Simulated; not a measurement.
Consider ZnSe in the zinc blende structure (space group F-43m, No. 216; a = 5.665 Å).

Method: r2SCAN, spin-orbit coupling left out.

For the base:

Gap character: direct at Γ

Modification: 0.455 holes added to each cell, a density of 1.0×10^22 cm⁻³, with a uniform compensating background at fixed cell and a 300 K Fermi–Dirac width.

Task: What does the calculation give for the Fermi level from band edge after the change?

Result: The Fermi level relative to the doped band's edge (positive inside the band; to 0.05 eV) comes out as +0.70 eV.

Task: Estimate the effect on the gap character.

Result: The gap character remains direct at Γ.

Carriers are added with a uniform compensating background; total energy and stress of such cells depend on the potential's zero and are not compared; many-body gap narrowing is missing at this level. No symmetry-breaking start was tried, so stability is untested.
